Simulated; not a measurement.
Consider the energy change on adding NH3 + O2 to slab B from NH3 (gas) and O2 (gas). Reaction: cell B + NH3 (gas) + O2 (gas) → cell A. A negative value means that the right-hand side lies lower.

Cell A: a slab of Al2O3 (corundum, R-3c) cut along (0001), 86 atoms, hexagonal cell of 9.62 Å (80.1 Å²), symmetry P1 within 0.02 Å, 9.8 Å thick under 17 Å of vacuum, in-plane vectors held at the crystal's; planes from bottom to top: Al4O12 | Al8 | O12 | Al8 | O12 | Al8 | Al4O12 | H3NO2, its two faces unlike (dipole correction applied); added, foreign or displaced atoms, above the top plane and within the planes: four times Al bound to 3 O at 1.70 Å; two times Al bound to 3 O at 1.71 Å; O2 bound through O to 1 Al at 2.10 Å; NH3 bound through N to 1 Al at 2.00 Å; against B it holds NH3 + O2 more, on a cell with eight atoms a plane; spin state with PBE: parallel moments, net moment 1.9 μB a cell, k-point mesh 3×3×1.
```
CELL_PARAMETERS angstrom
      9.61738     0.00000     0.00000
     -4.80869     8.32889     0.00000
      0.00000     0.00000    26.93391
ATOMIC_POSITIONS crystal
  Al 0.16499 0.33469 0.54095
  Al 0.00150 0.00082 0.58592
  Al 0.00112 0.00089 0.36239
  Al 0.16741 0.33405 0.32660
  Al 0.33439 0.16764 0.37252
  Al 0.16721 0.33543 0.44378
  Al 0.33254 0.16570 0.53056
  Al 0.00135 0.00180 0.46009
  O  0.17727 0.17359 0.57236
  O  0.32502 0.00492 0.57319
  O  0.49593 0.32062 0.57269
  O  0.48856 0.16046 0.32946
  O  0.34193 0.32893 0.32952
  O  0.17294 0.01371 0.32990
  O  0.32683 0.33705 0.49349
  O  0.16807 0.48931 0.49181
  O  0.01321 0.18038 0.49223
  O  0.34494 0.99915 0.40982
  O  0.00207 0.34610 0.41000
  O  0.15700 0.15849 0.41034
  Al 0.16527 0.83306 0.54091
  Al 0.00144 0.50174 0.58895
  Al 0.00104 0.50092 0.36252
  Al 0.16755 0.83406 0.32670
  Al 0.33438 0.66766 0.37258
  Al 0.16707 0.83524 0.44380
  Al 0.33138 0.66570 0.53079
  Al 0.00127 0.50196 0.46038
  O  0.17741 0.67313 0.57219
  O  0.32516 0.50505 0.57348
  O  0.49587 0.82086 0.57284
  O  0.48845 0.66038 0.32948
  O  0.34208 0.82896 0.32957
  O  0.17286 0.51367 0.32997
  O  0.32672 0.83701 0.49323
  O  0.16754 0.98954 0.49211
  O  0.01333 0.68128 0.49195
  O  0.34518 0.49915 0.40984
  O  0.00216 0.84645 0.40995
  O  0.15694 0.65837 0.41030
  Al 0.67049 0.33527 0.54133
  Al 0.50044 0.00065 0.56892
  Al 0.50127 0.00113 0.36131
  Al 0.66826 0.33454 0.32603
  Al 0.83464 0.16760 0.37257
  Al 0.66858 0.33325 0.44394
  Al 0.83696 0.17043 0.53070
  Al 0.50107 0.99987 0.45797
  O  0.68137 0.17503 0.57341
  O  0.83002 0.00683 0.57276
  O  0.99560 0.32428 0.57304
  O  0.98821 0.15956 0.32986
  O  0.84228 0.32928 0.32983
  O  0.67312 0.01375 0.32948
  O  0.82196 0.33432 0.49186
  O  0.66471 0.48913 0.49319
  O  0.51202 0.17410 0.49327
  O  0.84441 0.00003 0.41040
  O  0.50281 0.34503 0.41020
  O  0.65564 0.15635 0.40988
  Al 0.66964 0.83457 0.54139
  Al 0.50033 0.50029 0.56838
  Al 0.50119 0.50102 0.36126
  Al 0.66812 0.83445 0.32604
  Al 0.83463 0.66756 0.37258
  Al 0.66874 0.83338 0.44403
  Al 0.83664 0.66868 0.53064
  Al 0.50110 0.49997 0.45788
  O  0.68126 0.67459 0.57315
  O  0.83028 0.50700 0.57228
  O  0.99595 0.82282 0.57377
  O  0.98826 0.65963 0.32988
  O  0.84217 0.82924 0.32983
  O  0.67309 0.51379 0.32945
  O  0.82269 0.83487 0.49222
  O  0.66518 0.98930 0.49345
  O  0.51190 0.67407 0.49340
  O  0.84434 0.50003 0.41032
  O  0.50302 0.84509 0.41029
  O  0.65581 0.65661 0.40993
  O  0.00500 0.01302 0.66383
  O  0.01313 0.91066 0.69006
  N  0.00390 0.50995 0.66305
  H  0.10956 0.52397 0.67660
  H  0.99351 0.60591 0.67450
  H  0.91119 0.40799 0.67810
```

Cell B: a slab of Al2O3 (corundum, R-3c) cut along (0001), 80 atoms, hexagonal cell of 9.62 Å (80.1 Å²), symmetry P-3 within 0.02 Å, 6.7 Å thick under 18 Å of vacuum, in-plane vectors held at the crystal's; planes from bottom to top: Al4O12 | Al8 | O12 | Al8 | O12 | Al8 | Al4O12; added, foreign or displaced atoms, within the planes: eight times Al bound to 3 O at 1.70 Å; spin state with PBE: run without spin, k-point mesh 3×3×1.
```
CELL_PARAMETERS angstrom
      9.61738     0.00000     0.00000
     -4.80869     8.32889     0.00000
      0.00000     0.00000    24.25153
ATOMIC_POSITIONS crystal
  Al 0.16667 0.33333 0.59941
  Al 0.00000 0.00000 0.63899
  Al 0.00000 0.00000 0.40059
  Al 0.16667 0.33333 0.36101
  Al 0.33333 0.16667 0.41235
  Al 0.16667 0.33333 0.49150
  Al 0.33333 0.16667 0.58765
  Al 0.00000 0.00000 0.50850
  O  0.17944 0.17428 0.63520
  O  0.32572 0.00516 0.63520
  O  0.49484 0.32056 0.63520
  O  0.48723 0.15906 0.36480
  O  0.34094 0.32817 0.36480
  O  0.17183 0.01277 0.36480
  O  0.32313 0.33465 0.54585
  O  0.16535 0.48848 0.54585
  O  0.01152 0.17687 0.54585
  O  0.34354 0.99869 0.45415
  O  0.00131 0.34485 0.45415
  O  0.15515 0.15646 0.45415
  Al 0.16667 0.83333 0.59941
  Al 0.00000 0.50000 0.63899
  Al 0.00000 0.50000 0.40059
  Al 0.16667 0.83333 0.36101
  Al 0.33333 0.66667 0.41235
  Al 0.16667 0.83333 0.49150
  Al 0.33333 0.66667 0.58765
  Al 0.00000 0.50000 0.50850
  O  0.17944 0.67428 0.63520
  O  0.32572 0.50516 0.63520
  O  0.49484 0.82056 0.63520
  O  0.48723 0.65906 0.36480
  O  0.34094 0.82817 0.36480
  O  0.17183 0.51277 0.36480
  O  0.32313 0.83465 0.54585
  O  0.16535 0.98848 0.54585
  O  0.01152 0.67687 0.54585
  O  0.34354 0.49869 0.45415
  O  0.00131 0.84485 0.45415
  O  0.15515 0.65646 0.45415
  Al 0.66667 0.33333 0.59941
  Al 0.50000 0.00000 0.63899
  Al 0.50000 0.00000 0.40059
  Al 0.66667 0.33333 0.36101
  Al 0.83333 0.16667 0.41235
  Al 0.66667 0.33333 0.49150
  Al 0.83333 0.16667 0.58765
  Al 0.50000 0.00000 0.50850
  O  0.67944 0.17428 0.63520
  O  0.82572 0.00516 0.63520
  O  0.99484 0.32056 0.63520
  O  0.98723 0.15906 0.36480
  O  0.84094 0.32817 0.36480
  O  0.67183 0.01277 0.36480
  O  0.82313 0.33465 0.54585
  O  0.66535 0.48848 0.54585
  O  0.51152 0.17687 0.54585
  O  0.84354 0.99869 0.45415
  O  0.50131 0.34485 0.45415
  O  0.65515 0.15646 0.45415
  Al 0.66667 0.83333 0.59941
  Al 0.50000 0.50000 0.63899
  Al 0.50000 0.50000 0.40059
  Al 0.66667 0.83333 0.36101
  Al 0.83333 0.66667 0.41235
  Al 0.66667 0.83333 0.49150
  Al 0.83333 0.66667 0.58765
  Al 0.50000 0.50000 0.50850
  O  0.67944 0.67428 0.63520
  O  0.82572 0.50516 0.63520
  O  0.99484 0.82056 0.63520
  O  0.98723 0.65906 0.36480
  O  0.84094 0.82817 0.36480
  O  0.67183 0.51277 0.36480
  O  0.82313 0.83465 0.54585
  O  0.66535 0.98848 0.54585
  O  0.51152 0.67687 0.54585
  O  0.84354 0.49869 0.45415
  O  0.50131 0.84485 0.45415
  O  0.65515 0.65646 0.45415
```

Reference: an isolated NH3 molecule (singlet) in a box of 13 × 12 × 12 Å.

Reference: an isolated O2 molecule (triplet) in a box of 11 × 11 × 13 Å.

Plane-wave PAW calculations with the program, its default PAW set, cutoff 420 eV, 500 eV for r2SCAN. The structures are at rest with PBE, within the held lattices; other levels are single points on them. HSE06 runs on coarser k-point meshes, mended by the PBE difference between the two meshes. Neutral cells; Fermi-Dirac smearing of at most 0.05 eV in the solids, energies taken to zero width. The lattices are those relaxed with PBE, so at other levels the solids can be strained, which adds to the spread. Larger cells are relaxed from a start prepared with the learned potential CHGNet, on a coarser mesh till forces fall under 0.03 eV/Å, which some starts already meet. A dispersion term (D3(BJ), or D4 for r2SCAN) was computed beside these levels and is taken off wherever the name lacks it. The PAW files were made for PBE and serve at the other functionals too. Space groups of crystals are read within 0.01 Å. Static lattices, no vibrational contributions. The structures are the rest points that the relaxations reached, not proven lowest. Spin states are those reached from the starting moments, not proven ground states. Values are for these cell sizes. Cell B has symmetry P-3 within 0.02 Å and got no random move, so less symmetric positions, which may lie lower, weren't tried.

Problem. Estimate the value that HSE06 returns for this input.

Solution. -1.37 eV, for cell B + NH3 (gas) + O2 (gas) → cell A.

Problem. How does the value move with the functional?

Solution. 
```tsv
Functional	value (eV)	less HSE06
PBE	-1.58	-0.21
r2SCAN	-1.74	-0.37
```

The levels shown span 0.37 eV, from r2SCAN (-1.74) to HSE06 (-1.37).
